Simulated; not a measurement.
# Response to strain in Co

Consider Co in the hcp (Mg type) structure (space group P6_3/mmc, No. 194; ferromagnetic; relaxed with 0.1 eV smearing).

```
CELL_PARAMETERS angstrom
      2.49355     0.00000     0.00000
     -1.24677     2.15948     0.00000
      0.00000     0.00000     4.03682
ATOMIC_POSITIONS crystal
  Co 0.33333 0.66667 0.75000
  Co 0.66667 0.33333 0.25000
```

Cartesian axes are those of the cell as printed.

Strains are applied to the cell and any free atomic positions relax; under biaxial strain the out-of-plane vector relaxes too; under stress the whole cell relaxes.

Calculations: PBE, no spin-orbit coupling.

Notes on the quantities. pressure: mean of the normal stresses, compression positive.

```json
[
 {"variant": "base", "pressure": "0.0 GPa", "volume per atom": "10.87 Å³", "space group": "P6_3/mmc (No. 194)"},
 {"variant": "biaxial strain +0.65 %, plane normal [001], relaxed out of plane", "pressure": "-1.9 GPa", "volume per atom": "10.97 Å³", "space group": "P6_3/mmc (No. 194)"},
 {"variant": "biaxial strain +1.20 %, plane normal [001], relaxed out of plane", "pressure": "-3.4 GPa", "volume per atom": "11.06 Å³", "space group": "P6_3/mmc (No. 194)"},
 {"variant": "biaxial strain +2.45 %, plane normal [001], relaxed out of plane", "pressure": "-6.5 GPa", "volume per atom": "11.25 Å³", "space group": "P6_3/mmc (No. 194)"},
 {"variant": "biaxial strain +4.15 %, plane normal [001], relaxed out of plane", "pressure": "-9.8 GPa", "volume per atom": "11.51 Å³", "space group": "P6_3/mmc (No. 194)"},
 {"variant": "isotropic strain +1.22 %", "pressure": "-7.1 GPa", "volume per atom": "11.27 Å³", "space group": "P6_3/mmc (No. 194)"},
 {"variant": "uniaxial strain ε_xx = −0.16 %", "pressure": "0.4 GPa", "volume per atom": "10.85 Å³", "space group": "Cmcm (No. 63)"},
 {"variant": "uniaxial strain ε_yy = −1.06 %", "pressure": "2.4 GPa", "volume per atom": "10.75 Å³", "space group": "Cmcm (No. 63)"},
 {"variant": "uniaxial strain ε_zz = −1.28 %", "pressure": "…", "volume per atom": "10.73 Å³", "space group": "P6_3/mmc (No. 194)"},
 {"variant": "uniaxial stress, 5 GPa tension along x", "pressure": "–", "volume per atom": "10.96 Å³", "space group": "Cmcm (No. 63)"}
]
```

**Question.** Complete the table.

**Answer.** 
- uniaxial strain ε_zz = −1.28 %, pressure: 2.8 GPa

The magnetic state is the one reached from the starting moments; the real material's order can differ, and small cells can't hold many antiferromagnetic ones. Stability under load was not tested beyond the relaxation.
